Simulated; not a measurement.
Given:

Host crystal: monolayer 1H MoS2, with a band gap (PBE, scalar-relativistic without spin-orbit coupling).

End structure of OH on monolayer 1H MoS2, one in a 3x3 cell, started at the site 'top S':

```yaml
crystal:
  lattice:
    - [9.55396, 0.00000, 0.00000]
    - [-4.77698, 8.27397, 0.00000]
    - [0.00000, 0.00000, 22.50000]
  atoms:
    - { symbol: Mo, position: [0.11168, 0.22218, 0.50086] }
    - { symbol: Mo, position: [0.11089, 0.55526, 0.49984] }
    - { symbol: Mo, position: [0.11082, 0.88886, 0.49961] }
    - { symbol: Mo, position: [0.44393, 0.22253, 0.50033] }
    - { symbol: Mo, position: [0.44444, 0.55556, 0.50000] }
    - { symbol: Mo, position: [0.44400, 0.88864, 0.50004] }
    - { symbol: Mo, position: [0.77777, 0.22200, 0.50018] }
    - { symbol: Mo, position: [0.77762, 0.55527, 0.49972] }
    - { symbol: Mo, position: [0.77770, 0.88861, 0.50006] }
    - { symbol: S, position: [0.22310, 0.11412, 0.56950] }
    - { symbol: S, position: [0.22245, 0.44615, 0.56958] }
    - { symbol: S, position: [0.22208, 0.77702, 0.56946] }
    - { symbol: S, position: [0.55575, 0.11038, 0.56970] }
    - { symbol: S, position: [0.55671, 0.44577, 0.56952] }
    - { symbol: S, position: [0.55537, 0.77761, 0.56949] }
    - { symbol: S, position: [0.88769, 0.11036, 0.56979] }
    - { symbol: S, position: [0.88883, 0.44458, 0.56934] }
    - { symbol: S, position: [0.88794, 0.77672, 0.56942] }
    - { symbol: S, position: [0.22213, 0.11169, 0.43052] }
    - { symbol: S, position: [0.22204, 0.44357, 0.43068] }
    - { symbol: S, position: [0.22193, 0.77770, 0.43039] }
    - { symbol: S, position: [0.55530, 0.11119, 0.43078] }
    - { symbol: S, position: [0.55486, 0.44386, 0.43046] }
    - { symbol: S, position: [0.55545, 0.77785, 0.43056] }
    - { symbol: S, position: [0.88941, 0.11114, 0.43089] }
    - { symbol: S, position: [0.88859, 0.44367, 0.43042] }
    - { symbol: S, position: [0.88884, 0.77785, 0.43032] }
    - { symbol: O, position: [0.22553, 0.17780, 0.64808] }
    - { symbol: H, position: [0.27080, 0.12072, 0.66973] }
```

Model: 29-atom slab, 2x2x1 mesh, Fermi-Dirac 0.01 eV, dipole correction, single point; no symmetry held, on the structure that PBE left; spin-polarised, ending with about 1.0 μB a cell; orders that need a larger cell were not tried, no spin-orbit, no U, no dispersion correction. The program's check for a lower electronic state was not made. It is one chosen start, not shown to be the lowest state of the adsorbate.

A negative adsorption energy means that the adsorbate is more stable on the surface than in its reference.

**Question.** Give the change of the step from the bottom to the top vacuum level, against the clean slab at the level the program with HSE06, at the PBE geometry.

**Answer.** -0.097 eV

**Question.** What is the computed adsorption energy against H2O(g) − ½ H2(g) at the same level (HSE06, at the PBE geometry)?

**Answer.** 2.80 eV
